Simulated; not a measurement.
A structure of Zr-slab on WS2 (a run towards one local minimum of the spacing) (WS2 trigonal-prismatic (1H); facing atoms over hollows or bridges; layers strained to one cell) off equilibrium:

```yaml
crystal:
  lattice:
    - [3.15936, 0.00000, 0.00000]
    - [-1.57968, 2.73608, 0.00000]
    - [0.00000, 0.00000, 31.72000]
  atoms:
    - { symbol: S, position: [0.66667, 0.33333, 0.28373] }
    - { symbol: W, position: [0.33333, 0.66667, 0.33323] }
    - { symbol: S, position: [0.66667, 0.33333, 0.38272] }
    - { symbol: Zr, position: [0.00000, 0.00000, 0.47415] }
    - { symbol: Zr, position: [0.33333, 0.66667, 0.55485] }
    - { symbol: Zr, position: [0.00000, 0.00000, 0.63556] }
    - { symbol: Zr, position: [0.33333, 0.66667, 0.71627] }
```

These are PBE (plane waves to 420 eV, PAW) values and carry that method's errors. No spin–orbit coupling. Its k-point mesh 15×15×1, Fermi–Dirac width 0.05 eV. A dipole correction is on.

**Question.** What forces act on the atoms (eV/Å, in the order given)?

**Answer.** 
```
atom     Fx     Fy      Fz
----  -----  -----  ------
S1    0.000  0.000  -0.291
W2    0.000  0.000  -0.505
S3    0.000  0.000   0.906
Zr4   0.000  0.000  -0.119
Zr5   0.000  0.000  -0.356
Zr6   0.000  0.000   0.514
Zr7   0.000  0.000  -0.150
```
